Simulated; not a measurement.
Starting geometry of a relaxation of a model of amorphous Mo₂₀Si₁₀N₂₀, as a machine-learned potential (CHGNet) left it. It is a model cell: composition and starting density were chosen by hand, and all elements were melted together. Formal charges leave 100 electrons over.

```
Mo2N2Si
1.0
    8.37657     0.00000     0.00000
    0.00000     8.37657     0.00000
    0.00000     0.00000     8.37657
Mo Si N
20 10 20
Direct
  0.62866   0.08021   0.55855
  0.12538   0.84822   0.44692
  0.84752   0.64355   0.41650
  0.94472   0.13010   0.62886
  0.79627   0.83423   0.99621
  0.65381   0.52348   0.15577
  0.69260   0.21723   0.25857
  0.32109   0.11103   0.33127
  0.25117   0.34347   0.08344
  0.56499   0.61237   0.59943
  0.57158   0.89550   0.24463
  0.16329   0.88614   0.75906
  0.90934   0.16780   0.98961
  0.53749   0.95405   0.83215
  0.37004   0.63706   0.31817
  0.52613   0.30991   0.81761
  0.01860   0.28177   0.31723
  0.84003   0.81472   0.67842
  0.44170   0.62802   0.90491
  0.77025   0.50470   0.86053
  0.12641   0.33879   0.79197
  0.84404   0.96181   0.39049
  0.03016   0.59775   0.07561
  0.34563   0.12322   0.65016
  0.47370   0.13748   0.06705
  0.74492   0.36450   0.58223
  0.19616   0.92812   0.07453
  0.13232   0.52541   0.49430
  0.41135   0.86912   0.55370
  0.47427   0.32997   0.47622
  0.13306   0.50424   0.25320
  0.80898   0.41133   0.33569
  0.78728   0.02522   0.81349
  0.65318   0.71994   0.81417
  0.29938   0.86763   0.24994
  0.61039   0.67612   0.35943
  0.09301   0.12772   0.82399
  0.04877   0.68646   0.61252
  0.85358   0.65915   0.16416
  0.33732   0.85687   0.92896
  0.06931   0.35574   0.59252
  0.41329   0.52435   0.11750
  0.34379   0.51142   0.52237
  0.05888   0.79108   0.98859
  0.70656   0.31284   0.01068
  0.79587   0.00726   0.16712
  0.30899   0.41761   0.84881
  0.13360   0.12918   0.13135
  0.00805   0.43002   0.94536
  0.07330   0.07700   0.42228
```

Method: PBE, scalar-relativistic without spin-orbit coupling (plane waves to 420 eV, PAW). Sampling: one k-point at (1/4, 1/4, 1/4); Fermi-Dirac width 0.1 eV; no spin polarisation. One k-point is coarse where levels lie close to the Fermi energy, as here: forces can move by some tenths of an eV/Å on a denser mesh. The cell may change its volume, not its shape.

Cut-offs for bonds: Mo-Mo 3.04 Å, Mo-Si 2.74 Å, Mo-N 2.66 Å, Si-Si 2.60 Å, Si-N 2.10 Å, N-N 1.70 Å. Two cations that share two anions don't count as bonded, nor two that share one unless they lie closer than Mo-Mo 2.95 Å, Mo-Si 2.66 Å, Si-Si 2.38 Å.

**Question.** What does the relaxation do?

**Answer.** The energy falls by 87 meV/atom in 34 steps, and the largest force component goes from 2.08 to 0.021 eV/Å. The run converged. The volume changes by +2.7 %, to 603.9 Å³ (the energy change holds a step of up to some meV/atom where a fresh plane-wave basis is taken at the new cell). Stress components of up to 2.8 GPa stay. Mean coordination at one set of cut-offs (metal atoms count anions alone where O, N, F or Cl are present): Mo 3.70 to 3.40, Si 5.40 to 5.40, N 4.60 to 4.35.

**Question.** How do the atoms move (Å, apart from the cell's own change and a common shift)?

**Answer.** 
| atom | dx | dy | dz |
|---|---|---|---|
| N38 | 0.29 | 0.36 | 0.45 |
| Mo13 | 0.16 | 0.50 | 0.10 |
| N45 | -0.18 | -0.45 | 0.20 |
| N50 | 0.42 | 0.27 | 0.07 |
| Si28 | -0.12 | 0.37 | 0.32 |
| Mo8 | 0.36 | -0.08 | 0.27 |
| Mo6 | 0.14 | -0.41 | -0.14 |
| N49 | -0.13 | 0.25 | -0.32 |
| N31 | 0.14 | 0.02 | -0.40 |
| Si30 | -0.30 | 0.09 | 0.28 |
| Mo7 | 0.26 | -0.25 | 0.16 |
| Mo20 | 0.00 | 0.06 | -0.38 |
| N33 | -0.12 | -0.10 | -0.34 |
| Mo3 | -0.35 | -0.04 | -0.14 |
| Si22 | 0.09 | -0.27 | -0.19 |
| N36 | -0.24 | -0.17 | -0.11 |
| Mo12 | 0.12 | 0.25 | 0.15 |
| N37 | -0.15 | 0.23 | -0.10 |
| N40 | -0.08 | 0.19 | 0.20 |
| N46 | 0.00 | -0.28 | 0.03 |
| Mo17 | 0.20 | 0.01 | -0.17 |
| N42 | 0.23 | -0.13 | 0.04 |
| Si25 | 0.25 | 0.02 | 0.09 |
| Mo5 | -0.10 | -0.22 | -0.11 |
| Si26 | -0.16 | -0.04 | -0.19 |
| Mo1 | 0.14 | -0.19 | 0.02 |
| Si27 | -0.15 | -0.03 | 0.17 |
| Mo4 | 0.04 | -0.02 | -0.21 |
| N39 | -0.09 | -0.16 | -0.10 |
| Mo19 | 0.09 | 0.11 | 0.15 |
| Mo15 | -0.16 | 0.00 | -0.12 |
| Mo2 | -0.01 | 0.15 | 0.12 |
| N41 | -0.02 | 0.18 | -0.02 |
| Mo9 | 0.14 | -0.11 | 0.03 |
| N43 | -0.15 | 0.08 | -0.07 |
| N35 | -0.16 | -0.07 | 0.07 |
| Si21 | 0.01 | 0.16 | -0.08 |
| N44 | -0.13 | 0.08 | 0.10 |
| N32 | 0.06 | -0.11 | 0.13 |
| N48 | -0.10 | -0.01 | -0.14 |
| Si24 | 0.11 | 0.03 | 0.12 |
| Mo10 | -0.15 | -0.05 | 0.01 |
| Mo18 | 0.14 | -0.06 | -0.05 |
| Mo14 | -0.07 | -0.07 | 0.12 |
| N34 | -0.07 | -0.03 | -0.13 |
| Si29 | -0.06 | -0.02 | 0.13 |
| Mo11 | 0.01 | -0.13 | -0.04 |
| N47 | -0.02 | 0.07 | 0.08 |
| Si23 | -0.04 | 0.01 | -0.10 |
| Mo16 | -0.08 | 0.00 | 0.06 |
